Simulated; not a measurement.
**Li, pressure series**

Base system: Li (space group R-3m, No. 166; a = 3.062 Å, c = 22.411 Å (hexagonal axes)).

Cell and atoms are relaxed at each pressure. The base cell is less fully relaxed: it keeps a stress of −0.07 GPa in the plane and +0.11 GPa along c (compression positive). Its c is therefore slightly too short and its c/a ratio too low, so the jump in c/a between the base and the other rows is not an effect of pressure. The trend in c/a is to be read from the other rows.

Level of theory: PBEsol, no spin-orbit coupling.

Notes on the quantities. enthalpy: H = E + PV relative to the base's energy.

| case | lattice parameter a | enthalpy | c/a ratio |
|---|---|---|---|
| base | 3.062 Å | – | 7.320 |
| pressure −2 GPa | 3.271 Å | -0.28 eV/atom | 7.370 |
| pressure −1 GPa | 3.141 Å | -0.13 eV/atom | 7.372 |
| pressure 0.3 GPa | 3.031 Å | +0.04 eV/atom | 7.379 |
| pressure 0.7 GPa | 3.004 Å | +0.09 eV/atom | 7.381 |
| pressure 1.5 GPa | 2.957 Å | +0.18 eV/atom | 7.383 |
| pressure 3 GPa | 2.886 Å | +0.35 eV/atom | 7.389 |
| pressure 5 GPa | 2.812 Å | +0.55 eV/atom | 7.392 |
| pressure 7.5 GPa | 2.739 Å | +0.79 eV/atom | 7.400 |
| pressure 10 GPa | 2.681 Å | +1.01 eV/atom | 7.406 |

Load acts through the strain it causes; cell and atoms are relaxed under it. Stability against distortions was not tested. Competing high-pressure phases were not computed. This is not the structure that Li has at room temperature and ambient pressure.
